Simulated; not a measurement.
Start from GaP in the zinc blende structure (space group F-43m, No. 216).

```
GaP
1.0
    0.00000     2.71928     2.71928
    2.71928     0.00000     2.71928
    2.71928     2.71928     0.00000
Ga P
1 1
Direct
  0.00000   0.00000   0.00000
  0.25000   0.25000   0.25000
```

Cartesian axes are those of the cell as printed.

Computed with PBEsol, scalar-relativistic without spin-orbit coupling.

Base values:

The valley order comes out as a point along ⟨100⟩, about 1.0 Å⁻¹ from Γ 1.45 eV; L along ⟨111⟩ 1.60 eV; Γ 1.80 eV. The smallest direct gap comes out as 1.80 eV and the valence-band top at Γ is 0.00, 0.00, 0.00 eV.

It is then changed as follows: uniaxial strain ε_zz = +1.50 %, all other strain components held at zero, atoms relaxed at fixed cell.

Estimate the effect on the valley order, smallest direct gap and valence-band top at Γ.

The valley order (the lowest conduction-band minima on the path, energy above the VBM, named in the base's zone) becomes a point along [010], about 1.0 Å⁻¹ from Γ 1.41 eV; L along [111] 1.52 eV; a point along [001], about 1.0 Å⁻¹ from Γ 1.54 eV; Γ 1.65 eV (base: a point along ⟨100⟩, about 1.0 Å⁻¹ from Γ 1.45 eV; L along ⟨111⟩ 1.60 eV; Γ 1.80 eV); the smallest direct gap falls by 0.15 eV to 1.65 eV; the valence-band top at Γ (three highest levels, from the VBM) goes from 0.00, 0.00, 0.00 eV to 0.00, 0.00, -0.09 eV.

No phonon test of stability was made.
